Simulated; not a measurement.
Effect of biaxial strain −2.64 %, plane normal [001], relaxed out of plane on HgTe

Consider HgTe in the zinc blende structure (space group F-43m, No. 216; a = 6.510 Å). Axes: x, y, z lie along the cube axes.

Perturbation: compressive biaxial strain of 2.64 % in the plane normal to [001], as in epitaxy on a mismatched substrate; the out-of-plane cell vector and the atoms relax.

Calculations: PBEsol, PAW, 420 eV (no SOC), earlier PAW set. Γ-centred 9×9×9 mesh, Fermi–Dirac width 0.05 eV.

```json
[
 {"quantity": "volume per atom", "base": "34.49 Å³", "changed": "33.88 Å³", "shift": "-0.61 Å³"},
 {"quantity": "space group", "base": "F-43m (No. 216)", "changed": "I-4m2 (No. 119)", "shift": "–"},
 {"quantity": "shortest interatomic distance", "base": "2.819 Å", "changed": "2.805 Å", "shift": "-0.014 Å"},
 {"quantity": "energy relative to the base (free energy F)", "base": "0 meV/atom", "changed": "+6.0 meV/atom", "shift": "+6.0 meV/atom"},
 {"quantity": "pressure (mean of the normal stresses, compression positive)", "base": "0.0 GPa", "changed": "0.7 GPa", "shift": "+0.7 GPa"},
 {"quantity": "band gap", "base": "zero", "changed": "zero", "shift": "–"},
 {"quantity": "out-of-plane strain (rough)", "base": "–", "changed": "+3.64 %", "shift": "–"},
 {"quantity": "mean in-plane stress (compression positive) (rough)", "base": "–", "changed": "+1.1 GPa", "shift": "–"}
]
```

The mesh was chosen for an insulator and is coarse for the gapless case. Without a gap, meshes like the base's 9×9×9 leave anisotropic stresses uncertain by several tenths of a GPa, and small strain energies with them. With Hg and Te present, leaving out spin-orbit coupling can change the band edges. Stability against distortions was not tested. All final runs are without spin polarisation. The zero gap of unstrained HgTe is a property of the material, a semimetal with an inverted band order.
